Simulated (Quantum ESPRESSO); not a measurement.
A user runs Quantum ESPRESSO on a (110) slab of PbSe (cut from a parent of space group no. 225; 16 atoms in the cell) and asks whether the run is sound. The aim is a self-consistent single point with DFT, PBE, plane waves, GBRV 1.5 ultrasoft (PBE) pseudopotentials.

This input was run:

```fortran
&CONTROL
   calculation = 'scf'
   prefix = 'pbse'
   outdir = './tmp/'
   pseudo_dir = './'
   tprnfor = .true.
   tstress = .true.
/
&SYSTEM
   ibrav = 0
   nat = 16
   ntyp = 2
   ecutwfc = 6
   ecutrho = 30
   occupations = 'smearing'
   smearing = 'fd'
   degauss = 0.0073499
/
&ELECTRONS
   conv_thr = 1e-10
   mixing_beta = 0.3
   mixing_mode = 'local-TF'
/
ATOMIC_SPECIES
Pb   207.2000  pb_pbe_v1.uspp.F.UPF
Se    78.9710  se_pbe_v1.uspp.F.UPF
ATOMIC_POSITIONS {alat}
Pb    0.00000000    0.88388339    1.15708668
Pb    0.50000000    0.53033003    0.80514304
Pb    0.50000000    1.23743675    0.80514304
Pb    0.00000000    0.17677668    1.15708668
Pb    0.00000000    0.17677668    1.86095531
Pb    0.50000000    1.23743675    1.50901166
Pb    0.50000000    0.53033003    1.50901166
Pb    0.00000000    0.88388339    1.86095531
Se    0.00000000    1.23743675    0.80514304
Se    0.50000000    0.17677668    1.15708668
Se    0.50000000    0.88388339    1.15708668
Se    0.00000000    0.53033003    0.80514304
Se    0.00000000    0.53033003    1.50901166
Se    0.50000000    0.88388339    1.86095531
Se    0.50000000    0.17677668    1.86095531
Se    0.00000000    1.23743675    1.50901166
K_POINTS {automatic}
3 2 1  0 0 0
CELL_PARAMETERS {angstrom}
   6.21008600     0.00000000     0.00000000
   0.00000000     8.78238700     0.00000000
   0.00000000     0.00000000    16.55670000
```

Output, abridged:

```
     Found identity + (  0.0000 -0.5000  0.0000) symmetry
     This is a supercell, fractional translations are disabled
     Message from routine setup:
     using ibrav=0 with symmetry is DISCOURAGED, use correct ibrav instead
     G-vector sticks info
     --------------------
   [... lines left out ...]
        12        Se     tau(  12) = (   0.0000000   0.5303300   0.8051430  )
        13        Se     tau(  13) = (   0.0000000   0.5303300   1.5090117  )
        14        Se     tau(  14) = (   0.5000000   0.8838834   1.8609553  )
        15        Se     tau(  15) = (   0.5000000   0.1767767   1.8609553  )
        16        Se     tau(  16) = (   0.0000000   1.2374368   1.5090117  )

     number of k points=     4  Fermi-Dirac smearing, width (Ry)=  0.0073
                       cart. coord. in units 2pi/alat
        k(    1) = (   0.0000000   0.0000000   0.0000000), wk =   0.3333333
        k(    2) = (   0.0000000  -0.3535534   0.0000000), wk =   0.3333333
        k(    3) = (   0.3333333   0.0000000   0.0000000), wk =   0.6666667
        k(    4) = (   0.3333333  -0.3535534   0.0000000), wk =   0.6666667

     Dense  grid:    16899 G-vectors     FFT dimensions: (  24,  30,  60)

     Smooth grid:    12075 G-vectors     FFT dimensions: (  20,  25,  50)

     Initial potential from superposition of free atoms

     starting charge     159.9806, renormalised to     160.0000

     negative rho (up, down):  3.231E+00 0.000E+00
     Self-consistent Calculation

     iteration #  1     ecut=     6.00 Ry     beta= 0.30

     negative rho (up, down):  2.166E+00 0.000E+00

     total energy              =   -1548.03041472 Ry
     estimated scf accuracy    <     256.89386215 Ry

     iteration #  2     ecut=     6.00 Ry     beta= 0.30

     negative rho (up, down):  2.326E+00 0.000E+00

     total energy              =   -1503.18140819 Ry
     estimated scf accuracy    <     121.32380594 Ry

     iteration #  3     ecut=     6.00 Ry     beta= 0.30

     negative rho (up, down):  2.324E+00 0.000E+00

     total energy              =   -1501.16546396 Ry
     estimated scf accuracy    <      20.48894606 Ry

   [... 39 blocks of this kind left out ...]

     iteration # 43     ecut=     6.00 Ry     beta= 0.30

     negative rho (up, down):  4.846E-01 0.000E+00

     total energy              =   -1499.85288544 Ry
     estimated scf accuracy    <          5.2E-09 Ry

     iteration # 44     ecut=     6.00 Ry     beta= 0.30

     negative rho (up, down):  4.846E-01 0.000E+00
     End of self-consistent calculation

     the Fermi energy is    -2.6468 ev

!    total energy              =   -1499.85288765 Ry
     estimated scf accuracy    <          9.9E-11 Ry
     smearing contrib. (-TS)   =      -0.03364189 Ry
     internal energy E=F+TS    =   -1499.81924576 Ry

     convergence has been achieved in  44 iterations

     negative rho (up, down):  4.846E-01 0.000E+00

     Forces acting on atoms (cartesian axes, Ry/au):

     atom    1 type  1   force =     0.00000000    0.07327003   -0.03921002
     atom    2 type  1   force =     0.00000000    0.05405844    0.28234595
     atom    3 type  1   force =     0.00000000    0.05405936    0.28234762
     atom    4 type  1   force =     0.00000000    0.07327003   -0.03920995
   [... lines left out ...]
     Total force =     0.708765     Total SCF correction =     0.000046
   [... lines left out ...]

     negative rho (up, down):  4.846E-01 0.000E+00
          total   stress  (Ry/bohr**3)                   (kbar)     P=    -3618.82
  -0.02449959   0.00000000   0.00000000        -3604.01        0.00        0.00
   0.00000000  -0.02463500   0.00000328            0.00    -3623.93        0.48
   0.00000000   0.00000328  -0.02466607            0.00        0.48    -3628.50

   JOB DONE.
```

**Question.** Can these results be used? Check the input.

**Answer.** The run is not sound. The fault is a basis or grid far too coarse for these potentials. Far below the cutoff that the potentials were made for, the basis cannot represent the orbitals near the nuclei, and energies, forces and above all the stress go wrong. To fix it, restore the cutoff that the potentials need and check convergence. The run converged in 44 iterations without an error; against the sound input the free energy goes up by 138 eV/atom, the largest force goes from 1.022 to 7.391 eV/Å and no clean gap remains on the mesh (levels overlap or are partly filled), against 1.16 eV before.

The sound input it was made from differs as follows (other fixes are possible):
```diff
-   ecutwfc = 6
-   ecutrho = 30
+   ecutwfc = 40
+   ecutrho = 200
```

With that input, the run converged in 19 iterations: free energy E − TS -22620.0361 eV; top of the valence band (on the code's own zero) 1.53 eV; gap on the k-point mesh 1.16 eV; pressure averaged over the cell with its vacuum -1.38 GPa; largest force (vector length) 1.022 eV/Å (DFT, PBE, plane waves, GBRV 1.5 ultrasoft (PBE) pseudopotentials).

On the sound input: the starting cell comes from a database of computed structures (which also holds hypothetical and non-ambient phases and stackings), without a prior relaxation at this level. The slab is cut from that crystal, and its faces are unrelaxed. Its lattice was rescaled in the plane by a random factor within 2.5 % of one. Spin-orbit coupling is off. Spin polarisation is off, though cut faces can carry moments; a gap of a slab can lie between surface states. Forces in this geometry exceed 1 eV/Å.
